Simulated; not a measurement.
**Antifluorite Na2Te**

Level of theory: LDA (PAW).

Settings: plane-wave cutoff 500 eV, 8×8×8 k mesh, gaussian smearing 0.02 eV, scalar-relativistic PAW data made under PBE.

Cell (relaxed at this level):

Space group Fm-3m (No. 225); a = b = c = 7.1119 Å, α = β = γ = 90.00°

```
atom  site  symmetry       x       y       z
----  ----  --------  ------  ------  ------
Na      8c      -43m  0.2500  0.2500  0.2500
Te      4a      m-3m  0.0000  0.0000  0.0000
```
(The calculation used a cell of 3 atoms; values per cell refer to that cell.)

```yaml
band_gap: 2.06 eV (on the SCF k mesh)
```

Note: the volume lies 8 % below that of the published cell.

Spin–orbit coupling is not included; with these elements it can move the gap by several tenths of an eV or more.

Static lattice: no zero-point or thermal effects.

The result took very roughly 23 core-seconds.

The program is an electronic-structure code.
